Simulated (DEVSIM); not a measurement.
System: abrupt InP n-p junction, at 250 K.

| layer (left to right) | material | thickness (μm) | Nd (cm⁻³) | Na (cm⁻³) | τn (s) | τp (s) |
|---|---|---|---|---|---|---|
| 1 | InP | 1.20 | 2.3e16 | - | 8.4e-10 | 8.4e-10 |
| 2 | InP | 4.50 | - | 4.7e14 | 8.4e-10 | 8.4e-10 |

Left contact: ohmic. Right contact: ohmic. Voltage is applied to the left contact. Recombination: SRH at mid-gap, radiative, Auger. Mobility is μmin + (μ − μmin)/(1 + (N/Nref)^α).

This is a model device: material constants are rounded textbook-type values typed into the input, and sizes, dopings and lifetimes were drawn at random. Values at 300 K; Nc and Nv go as T^1.5, mobilities as T to minus their exponent, the gap by Varshni's rule with the affinity fixed.

```
parameter              InP
----------------  --------
gap (eV)             1.344
affinity (eV)         4.38
permittivity          12.5
Nc (cm⁻³)           5.7e17
Nv (cm⁻³)           1.1e19
μn (cm²/Vs)           5200
μp (cm²/Vs)            170
μn,min                 400
μp,min                  10
Nref,n                3e17
Nref,p              4.9e17
αn                    0.47
αp                    0.62
T exponent of μn         2
T exponent of μp         2
B (cm³/s)          1.2e-10
Cn (cm⁶/s)           9e-31
Cp (cm⁶/s)           9e-31
Varshni α (eV/K)  0.000363
Varshni β (K)          162
```

Simulated with DEVSIM: 1D drift-diffusion, Boltzmann statistics, complete ionisation; no tunnelling, impact ionisation, image-force lowering or self-heating.

The minority lifetime in layer 2 was swept, all else fixed.

```csv
minority lifetime in layer 2 (s),dark forward voltage at 100 A/cm² (V),dark forward voltage at 1 A/cm² (V)
2.5e-11,1.431,0.897
8.4e-11,1.350,0.910
2.5e-10,1.260,0.919
8.4e-10,?,0.925
2.5e-9,1.114,0.928
8.4e-9,1.080,0.929
2.5e-8,1.066,0.929
```

Question: Fill in the missing entries.

Answer: 
- 8.4e-10, dark forward voltage at 100 A/cm² (V): 1.170
